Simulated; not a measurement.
CaF2-ML on HfS2 (HfS2 octahedral (1T); facing atoms over hollows or bridges; CaF2-ML a predicted or substrate-bound sheet, here free; layers strained to one cell), space group P3m1.

The geometry comes from a PBE+D3(BJ) relaxation.

```yaml
crystal:
  lattice:
    - [3.61773, 0.00000, 0.00000]
    - [-1.80887, 3.13305, 0.00000]
    - [0.00000, 0.00000, 25.90000]
  atoms:
    - { symbol: S, position: [0.66667, 0.33333, 0.35528] }
    - { symbol: Hf, position: [0.00000, 0.00000, 0.41146] }
    - { symbol: S, position: [0.33333, 0.66667, 0.46748] }
    - { symbol: F, position: [0.00000, 0.00000, 0.57158] }
    - { symbol: Ca, position: [0.66667, 0.33333, 0.60771] }
    - { symbol: F, position: [0.33333, 0.66667, 0.64439] }
```

Method: HSE06 (plane waves to 420 eV, PAW). Scalar-relativistic, without spin–orbit coupling. Its k-point mesh 9×9×1, Fermi–Dirac width 0.01 eV. HSE06 ran on meshes of its own (9×9×1); its edges and gaps are taken over the mesh and over extra points off it, mostly where PBE has its edges. A dipole correction is on.

### Question
List the levels next to the gap at (-0.500, 0.000, 0.000) of this cell's own (folded) zone, from the top of the valence band (the table ends after a fixed count of bands, which can cut a degenerate set).

### Answer
```json
[
 {"band": "v4", "E − E_v (eV)": "-2.692"},
 {"band": "v3", "E − E_v (eV)": "-2.501"},
 {"band": "v2", "E − E_v (eV)": "-1.472"},
 {"band": "v1", "E − E_v (eV)": "-1.202"},
 {"band": "c1", "E − E_v (eV)": "2.053"},
 {"band": "c2", "E − E_v (eV)": "5.349"},
 {"band": "c3", "E − E_v (eV)": "5.436"},
 {"band": "c4", "E − E_v (eV)": "7.234"}
]
```
